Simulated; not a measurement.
Where the default PAW files enter, the runs use the earlier of the program's two default sets.

Consider the following.

```
ZrO2
1.0
    3.59928     0.00000     0.00000
   -1.79964     3.11707     0.00000
    1.79964     1.03902     2.93880
Zr O
1 2
Direct
  0.00000   0.00000   0.00000
  0.50000   0.75000   0.75000
  0.50000   0.25000   0.25000
```

Space group of this cell: Fm-3m, fluorite. The cell is taken as given.

Method: r2SCAN (plane waves, PAW).

The current runs along the normal of the first two printed vectors; no spin-orbit coupling. Scaled by the factor s: the length along the current (ions clamped). Meshes 12×12×12 and 12×12 across the current in all rows.

| s | mean pressure (GPa) | band gap (eV) |
|---|---|---|
| 0.97 | 8.5 | ? |
| 1.00 | -0.2 | 3.88 |
| 1.03 | -7.0 | 3.80 |

### Question
Take the slope of the band gap against ln s from the two given rows, extrapolate to s = 0.97, and say what the run there gives.

### Answer
Slope = (3.80 − 3.88) / ln 1.03 = -2.71 eV. The line gives 3.88 + (-2.71) × ln 0.97 = 3.96 eV. The run gives 3.99 eV, slightly over the line; part of the small difference comes from rounding the gaps.
